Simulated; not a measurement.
The reference is AlN in the zinc blende structure (space group F-43m, No. 216; a = 4.370 Å). Axes: x, y, z lie along the cube axes.

Structures relaxed with plane-wave PAW DFT at the r2SCAN level (unnamed code 500 eV), without spin-orbit coupling.

Base:

Simulated powder pattern, Cu Kα1, λ = 1.54056 Å (kinematic, ideal powder, no thermal factors, no anomalous dispersion; the 14 strongest lines at most, above 2 %, up to 2θ = 90°):

| 2θ (°) | I/Imax (%) | hkl |
|---|---|---|
| 35.55 | 100 | (111) |
| 41.29 | 11 | (200) |
| 59.81 | 49 | (220) |
| 71.56 | 33 | (311) |
| 75.27 | 3.5 | (222) |
| 89.68 | 7.3 | (400) |

The change: biaxial strain −2.50 %, plane normal [001], relaxed out of plane (Cartesian); in-plane vectors clamped, the third vector and the atoms free.

After the change:

Simulated powder pattern, Cu Kα1, λ = 1.54056 Å (kinematic, ideal powder, no thermal factors, no anomalous dispersion; the 14 strongest lines at most, above 2 %, up to 2θ = 90°):

```
2θ (°)  I/Imax (%)    hkl
------  ----------  -----
35.90          100  (111)
40.25          4.0  (020)
42.40          7.1  (200)
59.88           34  (220)
61.51           15  (202)
70.33           12  (131)
73.32           21  (311)
76.10          3.5  (222)
86.96          2.7  (040)
```

The indices refer to the base's conventional cell, but after the change its axes are taken in another order: the second index belongs to the plane normal (z), the first and third to the in-plane axes x and y; one index is shown for lines that coincide. The space group is now I-4m2 (No. 119).

No phonon test of stability was made. This is not the structure that AlN has at room temperature and ambient pressure.
